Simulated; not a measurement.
Functionals compared on the (110) surface of beta Ga2O3 in its 1x1 cell (cut with top plane Ga, bottom plane Ga), relaxed from an ideal cut (the real face may reconstruct), outermost plane spacing 0.50 Å in the ideal cut (one of several cuts of this face), with 1.33 Ga a cell over the bulk's ratio, in the program (plane waves, PAW). The structure was relaxed with PBE; the other rows are single points on it, each with its references at the same level. Cutoff 420 eV (500 eV for r2SCAN). Ionisation potential less electron affinity is the bulk band gap; PBE's edges come from a band calculation, the others move with the bulk's levels on the slab's mesh.

Model: 38-atom slab, Ga16O22, 11.0 Å thick at the start, 5x4x1 mesh, Fermi-Dirac 0.025 eV, dipole correction, all atoms relaxed; symmetry of the start imposed; no spin, no spin-orbit, no U. These notes are the PBE run's.

```tsv
functional	ionisation potential (eV)	electron affinity (eV)	gap of the slab on its k-mesh (eV)	highest filled level below the top vacuum level (eV)	rough cost of the single point
PBE	7.24	5.23	1.38	5.89	–
LDA	7.48	5.58	1.32	6.16	roughly 7 core-minutes
PBEsol	7.26	5.34	1.34	5.93	roughly 7 core-minutes
RPBE	7.16	5.05	1.43	5.79	around 8 core-minutes (rough)
r2SCAN	7.81	5.16	1.67	6.19	about 13 core-minutes (a rough figure)
```

The program is a quantum-chemistry and plane-wave code.
